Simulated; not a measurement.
Take HgS in the zinc blende structure (space group F-43m, No. 216; a = 5.812 Å) as the base. Axes: x, y, z lie along the cube axes.

The values are results of LDA, PAW, 420 eV (without spin-orbit coupling), not measurements.

Before the change:

The shortest interatomic distance is 2.517 Å and the pressure is 0.0 GPa. At this level the base has no gap: the highest filled and lowest empty bands touch at Γ.

It is then changed as follows: tensile biaxial strain of 2.50 % in the plane normal to [111], as in epitaxy on a mismatched substrate; the out-of-plane cell vector and the atoms relax.

Task: Estimate the effect on the shortest interatomic distance, pressure and valley order.

Result: The shortest interatomic distance goes up by 0.024 Å (2.517 Å → 2.541 Å); the pressure (mean of the normal stresses, compression positive) goes from zero to -1.7 GPa; the valley order (the lowest conduction-band minima on the path, energy above the VBM, named in the base's zone) comes out as Γ 0.02 eV; L along [111] 1.01 eV.

The 0.02 eV at Γ comes from strain splitting the levels that touch there in the base, and isn't a reliable gap: spin-orbit coupling, missing from these runs, can shift these levels by more than that. Stability against distortions was not tested. The final runs are not spin-polarised.
